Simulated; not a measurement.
Consider a 24-atom cell of (Hf,Ce)O2 started in the tetragonal zirconia type structure, site fractions Hf 0.750, Ce 0.250, short-range order -0.11 among the nearest mixed sites of the first mixed sublattice (0 is random, a negative value favours unlike neighbours), space group P-1 at the end, its cell sheared by up to 7° against the end member's. Its start:

```xyz
24
Lattice="3.6743 3.6551 0.1294 -3.6892 3.6708 0.0922 0.0528 0.3147 10.7578" Properties=species:S:1:pos:R:3 pbc="T T T"
Hf     1.7885     1.7192     2.6460
Hf     1.8190     2.0370     8.1191
Hf    -1.7252     1.8100     2.9544
Ce    -1.7763     2.0957     8.0795
Hf     0.0205     0.0967     0.0875
Hf     0.1126     0.4048     5.5339
Ce    -0.0481     3.6809     0.1716
Hf    -0.0572     3.9748     5.3010
O     -1.9872     3.5250     1.7166
O     -1.7320     4.1367     6.9197
O      1.5459     3.7548     1.9985
O      2.4436     3.7822     7.3173
O     -1.9269     3.7185     4.3258
O     -2.0168     3.8212     9.7055
O      1.9722     4.0185     4.6843
O      2.0061     4.1201     9.9539
O     -0.0751     1.6841     1.3693
O      0.1704     2.2793     6.5716
O     -0.5528     5.6367     1.0603
O      0.3921     5.6899     6.3500
O      0.1320     2.0822     3.9521
O      0.2011     2.2200     9.3523
O     -0.0741     5.3894     3.6793
O     -0.1008     5.5119     9.1410
```

The numbers are results of PBE (plane waves to 420 eV, PAW), not measurements. No spin–orbit coupling; the runs are not spin-polarised; PBE gaps are too small against experiment; cerium has no Hubbard term. Its k-point mesh 5×5×2, Fermi–Dirac width 0.01 eV.

Q: Predict the alloy's volume, bond lengths and gap.

A: 
| Property | Value |
|---|---|
| volume per atom | 12.73 Å³ |
| Hf–O bonds (within 1.22 times the sum of covalent radii) | 2.160 Å on average, from 2.025 to 2.493 (40) |
| Ce–O bonds (within 1.22 times the sum of covalent radii) | 2.327 Å on average, from 2.200 to 2.592 (14) |
| check of the structure type | not passed: over a tenth of the atoms count other neighbours than the ideal type within 1.2 times their shortest bond (scaled by covalent radii), so no mixing enthalpy is given |
| PBE gap over the mesh and listed points off it | 1.91 eV |
